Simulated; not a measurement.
**Element substitutions in HgS**

Consider HgS in the zinc blende structure (space group F-43m, No. 216; a = 5.876 Å).

Each row replaces one element on all its sites; cell and atoms are relaxed.

The values are results of PBEsol/PAW, no SOC, not measurements.

```
change   volume per atom  band gap
-------  ---------------  --------
base            25.36 Å³      zero
S → Se          28.84 Å³      zero
Hg → Au         21.53 Å³      zero
Hg → Cd         24.70 Å³   1.01 eV
```

With Hg present, leaving out spin-orbit coupling can change the band edges. Whether these cells are dynamically stable was not tested. As relaxed here, AuS is a hypothetical phase, not in the database extracts checked. The final runs are not spin-polarised. An odd electron count without spin: AuS. HgSe is a zero-gap semimetal in experiment too, while the zero gap of HgS can be the functional's error. PBEsol underestimates the gap of CdS.
